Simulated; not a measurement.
The parent structure is Na$_{2}$S in the anti-fluorite structure (space group Fm-3m, No. 225; a = 6.501 Å). Axes: x, y, z lie along the cube axes.

Method: PBEsol, no SOC.

Base values:

```
Quantity                             Value
---------------------  -------------------
Pressure                          0.01 GPa
Band gap                           2.43 eV
Valence-band top at Γ  0.00, 0.00, 0.00 eV
```

Perturbation: uniaxial strain ε_zz = −2.00 %, all other strain components held at zero; the atoms relax in the strained cell.

Question: What happens to the pressure?

Answer: The pressure (mean of the normal stresses, compression positive) rises by 0.618 GPa, from 0.01 GPa to 0.62 GPa.

Question: Estimate the effect on the band gap.

Answer: The band gap increases by 0.04 eV (2.43 eV → 2.47 eV).

Question: Predict the new valence-band top at Γ.

Answer: The valence-band top at Γ (three highest levels, from the VBM) goes from 0.00, 0.00, 0.00 eV to 0.00, -0.04, -0.04 eV.

Stability against distortions was not tested.
